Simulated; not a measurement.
## As: alloy series

The parent structure is As in the A7 type structure (space group R-3m, No. 166; a = 3.783 Å, c = 10.109 Å (hexagonal axes); layered).

The other end (x = 1) is Sb (space group R-3m, No. 166): 29.76 Å³/atom, gap zero.

Sb replaces a fraction x of As; each row is one arrangement (x, atoms in the cell, starting space group or random), fully relaxed.

Computed with PBE-D3(BJ) (PAW; 420 eV plane waves; scalar-relativistic without spin-orbit coupling).

Candidates:
(a) x(Sb) = 0.125, 8 atoms, Cm
(b) x(Sb) = 0.375, 8 atoms, Pm
(c) x(Sb) = 0.625, 8 atoms, Pm
(d) x(Sb) = 0.625, 8 atoms, P1
(e) x(Sb) = 0.5, 8 atoms, Pm

For the base:

The shortest interatomic distance is 2.535 Å.

Question: Order them by shortest interatomic distance, lowest first.

Answer: (a) x(Sb) = 0.125, 8 atoms, Cm (2.533 Å), (e) x(Sb) = 0.5, 8 atoms, Pm (2.549 Å), (b) x(Sb) = 0.375, 8 atoms, Pm (2.556 Å), (d) x(Sb) = 0.625, 8 atoms, P1 (2.570 Å), (c) x(Sb) = 0.625, 8 atoms, Pm (2.609 Å)

These are small ordered cells, not random alloys; other orderings at the same x differ. Spin-orbit coupling, missing from the scalar runs, can matter with Sb. Stability against distortions was not tested. The final runs are not spin-polarised. The zero or small gap of SbAs7, Sb3As5, Sb5As3 and SbAs can change with the level of theory.
